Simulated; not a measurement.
**(Si,Ge): Ge$_{3}$Si$_{5}$**

A 32-atom cell of (Si,Ge) started in the diamond structure, site fractions Si 0.625, Ge 0.375, short-range order +0.13 in the first shell of the mixed sites (0 is random, a negative value favours unlike neighbours), space group P1 at the end.

The mixing enthalpy is taken against the end members in the diamond type, relaxed in the same cell and mesh.

Calculation: PBE (plane waves to 420 eV, PAW). No spin–orbit coupling; PBE gaps are too small against experiment. Its k-point mesh 3×3×3, Fermi–Dirac width 0.01 eV.

- volume per atom: 21.57 Å³
- Si–Si bonds: 2.378 Å on average, from 2.364 to 2.394 (27)
- Ge–Si bonds: 2.424 Å on average, from 2.415 to 2.435 (26)
- Ge–Ge bonds: 2.462 Å on average, from 2.458 to 2.469 (11)
- mixing enthalpy per site of the mixed sublattice: 15 meV
- departure of the mean lattice parameter from Vegard's line: -0.2 %
- PBE gap over the mesh and listed points off it: 0.48 eV

```
CELL_PARAMETERS angstrom
     -5.56848     5.56796     5.56792
      5.56804    -5.56612     5.56563
      5.56791     5.56555    -5.56607
ATOMIC_POSITIONS crystal
  Si 0.99887 0.24736 0.75355
  Si 0.99889 0.50325 0.50197
  Si 0.99883 0.75229 0.24855
  Si 0.24272 0.99519 0.74481
  Si 0.99881 0.99881 0.99765
  Ge 0.24779 0.24561 0.49518
  Si 0.24760 0.49507 0.24544
  Ge 0.50028 0.75459 0.75320
  Ge 0.24272 0.74489 0.99533
  Ge 0.50109 0.00360 0.50497
  Ge 0.50192 0.25537 0.25402
  Si 0.75731 0.50253 0.75292
  Ge 0.50112 0.50362 0.00499
  Si 0.75711 0.75260 0.50218
  Si 0.75241 0.99821 0.24784
  Si 0.75224 0.24758 0.99799
  Si 0.24444 0.49457 0.99852
  Si 0.24416 0.74952 0.74581
  Si 0.24432 0.99471 0.49823
  Ge 0.49936 0.24432 0.99432
  Si 0.24462 0.24728 0.24351
  Ge 0.50500 0.50033 0.75033
  Ge 0.50167 0.74547 0.49548
  Si 0.75545 0.00402 0.00333
  Ge 0.50270 0.99906 0.24907
  Si 0.75573 0.25455 0.75551
  Si 0.75596 0.50672 0.50604
  Si 0.99639 0.75228 0.00115
  Si 0.75571 0.75480 0.25521
  Si 0.99927 0.99967 0.75082
  Ge 0.99622 0.25123 0.50237
  Ge 0.99930 0.50088 0.24973
```
